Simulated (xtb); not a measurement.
xtb 6.7.1, GFN2-xTB: Cd(F)(NMe2)(tmeda) (C[N](C)[Cd]1([F])<-[N](C)(C)CC[N]->1(C)C), 35 atoms. The geometry is a generated start, not checked to be a minimum at this level.

- method = GFN2-xTB
- --acc = 1 (default)
- --etemp (K) = 300 (default)
- detailed input (--input) = none: ANC optimiser, Lindh (1995) Hessian, microcycle=20, maxdispl=1.0, hlow=0.01 (default)
- basis functions = 74
- valence electrons = 78

Charge 0 and multiplicity 1 are set for this test and not shown to be the ground state.

The structure is relaxed from this start with --opt LEVEL for the levels crude, sloppy, loose, lax, normal, tight, vtight, extreme, once each. Up to the end of the extreme run atoms move by at most 1.5 Å along an axis.

Task: Which level is enough to come within 1 meV of the tightest end point?

Result: tight: 67 cycles against 91, ending 0.33 meV above.

```csv
level,cycles,energy above the extreme run (meV),gradient norm (eV/Å)
crude,1,50,0.13
sloppy,1,50,0.13
loose,1,50,0.13
lax,22,25,0.018
normal,45,1.9,0.027
tight,67,0.33,0.025
vtight,86,under 0.01,0.0034
extreme,91,—,0.0023
```
